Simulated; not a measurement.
Worked example: self-consistent single point of KMgF3 (P1, 5 atoms in the cell) in the unnamed code.

Method of the run: HSE06, PAW files made with PBE (plane waves; the unnamed code).

```
CELL_PARAMETERS angstrom
      3.97847     0.00000     0.00000
      0.00000     3.97847     0.00000
      0.00000     0.00000     3.97847
ATOMIC_POSITIONS crystal
  K  0.49772 0.50244 0.49462
  Mg 0.00340 0.00330 0.00590
  F  0.99275 0.51878 0.00693
  F  0.49510 0.99669 0.99039
  F  0.01104 0.97878 0.50215
```

Reference input (self-consistent single point, DFT, HSE06, plane waves, PAW files made with PBE): basis.ecutwfc = 420 eV; kpoints.mp_grid.grid = 4 4 4; hamiltonian.xc = hse06; hamiltonian.pseudopotentials = {kind: paw} (the program's default PAW files); scf.occupations.method = fixed. This run's input differs from it in these lines:

Unnamed-code input:
```diff
@@ -13,3 +13,3 @@
 basis:
-  ecutwfc: 420.0
+  ecutwfc: 380.0
 kpoints:
```

The program printed (abridged):

```
   [... inner SCF lines left out ...]
SCF 1 stopped early in 5 iterations: F = -5894.577365 eV  dr2 = 3.81e-4
Functional: x = pbe(κ = 0.804, μ = 0.2195149727645171) + 0.25 (exact − pbe) at short range (hse, ω = 0.20786987370883472 Å⁻¹), c = pbe(β = 0.06672455060314922); HSE06 as pw.x's `hse` composes it (authors' and Libxc's form: `xc: wpbeh`)
Exchange kernel: α = 0.2500, screened, ω = 0.2079 Å⁻¹, Wigner–Seitz truncation, v(0) = 1034.3154 eV·Å³, q-mesh 4×4×4, nearest image of the exchange supercell L = 15.91 Å, pair-density grid 20×20×20, without the augmentation charges, whose exchange [...]
SCF 2 stopped early in 5 iterations: F = -5895.445933 eV  dr2 = 2.65e-6
hybrid outer 1: dexx = +8.263e-3 eV, tail = 5.12e-5 eV
Exchange kernel: α = 0.2500, screened, ω = 0.2079 Å⁻¹, Wigner–Seitz truncation, v(0) = 1034.3154 eV·Å³, q-mesh 4×4×4, nearest image of the exchange supercell L = 15.91 Å, pair-density grid 20×20×20, without the augmentation charges, whose exchange [...]
SCF 3 converged in 4 iterations: F = -5895.446165 eV  dr2 = 1.14e-9
hybrid outer 2: dexx = +5.912e-7 eV, tail = 2.46e-8 eV, Δε = 2.90e-3 eV (about 9.69e-5 eV left of the loop's levels), ΔF = 5.72e-3 eV/Å (tail 8.86e-4)
the search or the solves at the SCF's close seem to have found levels that the self-consistency loop had missed (the run counts 3) …
hybrid SCF converged: 2 outer / 9 inner (+5 warm-up), last move |dexx| = 5.91e-7 eV, tail = 2.46e-8 eV
Stability not checked (fock_operator)
Free energy (F): -5895.446165 eV
Frozen-core exchange: fock
Internal energy: -5895.446165 eV  (E = F + TS)
E sigma→0 (E₀):  -5895.446165 eV
Fermi energy:    1.190160 eV
--- Forces (eV/Å), atoms counted from 1 ---
   [... lines left out ...]
  atom   5  F     -0.15915300     0.45425507     0.01695805
--- Stress (GPa, compression-positive) ---
        1.919548       0.023852       0.021835
        0.023853       2.126184       0.045045
        0.021835       0.045045       1.858164
  P = ⅓ Tr σ = 1.9680 GPa (19.680 kbar)
  The stress holds the Pulay correction. Without it, at fixed plane waves, as pw.x and ABINIT print it: P = 0.6841 GPa
```

The run converged, with 14 iterations in all over 3 SCF loops. Against the reference run the free energy rises by 6.6 meV/atom, the pressure stays at 1.97 GPa, the largest force stays at 0.972 eV/Å and the gap on the mesh hardly changes (9.560 to 9.564 eV).

The starting cell comes from a database of computed structures (which also holds hypothetical and non-ambient phases and stackings), without a prior relaxation at this level. Its atoms were displaced at random from the sites of space group no. 221. The unnamed code's pressure includes its estimate of the finite-basis (Pulay) stress. Without the estimate this run gives 0.68 GPa. The cutoff lies below the one recommended for these files.

Cost on one core of a shared machine: roughly 70 s.
